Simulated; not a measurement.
Consider La$_{5}$Si$_{3}$ (space group P6_3/mcm, No. 193; a = 8.877 Å, c = 6.682 Å; a cell from a computed database, its experimental status unchecked).

Method: PBEsol/PAW, no spin-orbit coupling.

For the base:

- Pressure = 0.0 GPa
- Band gap = zero

Perturbation: every lattice vector is shortened by 1.02 %; the atoms relax in the strained cell.

### Question
What does the calculation give for the energy relative to the base after the change?

### Answer
The energy goes up by 4.7 meV/atom.

### Question
What does the calculation give for the largest internal atomic displacement after the change?

### Answer
The largest internal atomic displacement comes out as 0.010 Å.

### Question
What happens to the pressure?

### Answer
The pressure (mean of the normal stresses, compression positive) goes from zero to 1.8 GPa.

### Question
What does the calculation give for the band gap after the change?

### Answer
The band gap stays zero.

No phonon test of stability was made. The final runs are not spin-polarised. La5Si3 is a clear metal in both runs: its bands overlap, and the density of states at the Fermi level is about 1.5 states/eV/atom.
